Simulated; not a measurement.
**A computed series for Cs2AgBiBr6: response to strain**

The reference is Cs2AgBiBr6 (space group Fm-3m, No. 225; a = 11.187 Å).

Strains are applied to the cell and any free atomic positions relax.

The values are results of PBEsol (PAW, no SOC), not measurements.

```tsv
isotropic strain (%)	band gap (eV)
-3	0.93
-2.25	0.97
-1.5	?
-0.75	1.06
0	1.10
```

Fit E_g = E₀ + Dε (ε in %) to the rows shown and predict the withheld row.

Least squares on the printed values gives E₀ = 1.10 eV, D = 57.3 meV per % of strain (largest residual 0.00 eV); this predicts 1.02 eV, and the run gives 1.02 eV, in agreement.

With Bi present, leaving out spin-orbit coupling can change the band edges. Stability against distortions was not tested.
